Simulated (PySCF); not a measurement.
PySCF 2.14.0, HF/def2-svp: Ga(Me)(OH)2(HOMe) (CO.[CH3][Ga]([OH])[OH]), 15 atoms. The geometry is a generated start, not checked to be a minimum at this level.

```
Item                                                  Result
-------------------------------  ---------------------------
task                                     energy and gradient
basis                                               def2-svp
two-electron scheme              exact four-centre integrals
mf.init_guess                                minao (default)
mf.DIIS                                      CDIIS (default)
mf.diis_space                                    8 (default)
basis functions (reference run)                          147
```

```xyz
15

Ga     0.1802     0.0329     0.9846
C      1.6543     1.4115     0.8974
H      2.3753     1.1608     0.1210
H      2.1856     1.4789     1.8447
H      1.2303     2.3888     0.6813
O      0.3804    -1.6914     1.3016
H      1.2107    -2.1563     1.2928
O     -1.4670     0.5618     1.3426
H     -2.0177     0.0427     1.9236
C     -1.1036    -0.8718    -1.8175
O     -0.1789     0.0525    -1.2580
H     -2.1338    -0.6104    -1.5661
H     -0.8701    -1.8438    -1.3850
H     -0.9789    -0.9088    -2.9049
H     -0.4669     0.9525    -1.4579
```

The reference run uses exact four-centre integrals. Single runs; times are not shown.

Settings tried, all else as in the reference:
- mol.max_memory = 200 MB, mf.direct_scf_tol = 1e-08, mf.conv_tol = 1e-06 Hartree
- mol.max_memory = 200 MB, mf.direct_scf_tol = 1e-10
- mol.max_memory = 200 MB, mf.direct_scf_tol = 1e-07, mf.conv_tol = 1e-06 Hartree
- mol.max_memory = 200 MB, mf.direct_scf_tol = 1e-09

Task: Sort the settings: which keep to the reference within 1.0 meV/atom in energy, 10 meV/Å in forces (largest component), and which don't?

Result: Within it: mol.max_memory = 200 MB, mf.direct_scf_tol = 1e-09; mol.max_memory = 200 MB, mf.direct_scf_tol = 1e-10; mol.max_memory = 200 MB, mf.direct_scf_tol = 1e-08, mf.conv_tol = 1e-06 Hartree; mol.max_memory = 200 MB, mf.direct_scf_tol = 1e-07, mf.conv_tol = 1e-06 Hartree. No setting lies outside.

```tsv
setting	energy against the reference	difference in forces (largest component)
mol.max_memory = 200 MB, mf.direct_scf_tol = 1e-09	under 0.001 meV/atom	0.025 meV/Å
mol.max_memory = 200 MB, mf.direct_scf_tol = 1e-10	under 0.001 meV/atom	0.025 meV/Å
mol.max_memory = 200 MB, mf.direct_scf_tol = 1e-08, mf.conv_tol = 1e-06 Hartree	under 0.001 meV/atom	0.24 meV/Å
mol.max_memory = 200 MB, mf.direct_scf_tol = 1e-07, mf.conv_tol = 1e-06 Hartree	−0.20 meV/atom	0.12 meV/Å
```

Total energies are compared; such shifts often cancel in part in energy differences. The small max_memory forces a direct SCF, where direct_scf_tol acts; the reference holds its integrals in memory. Also tried and not ranked: mol.max_memory = 200 MB, mf.direct_scf_tol = 1e-08 (ended without SCF convergence in 50 cycles); mol.max_memory = 200 MB, mf.direct_scf_tol = 1e-11 (same energy as a listed run); mol.max_memory = 200 MB, mf.direct_scf_tol = 1e-12 (same energy as a listed run); mol.max_memory = 200 MB (same energy as a listed run); mol.max_memory = 200 MB, mf.direct_scf_tol = 1e-06, mf.conv_tol = 1e-06 Hartree (ended without SCF convergence in 50 cycles). The tolerance is a choice made for this comparison.
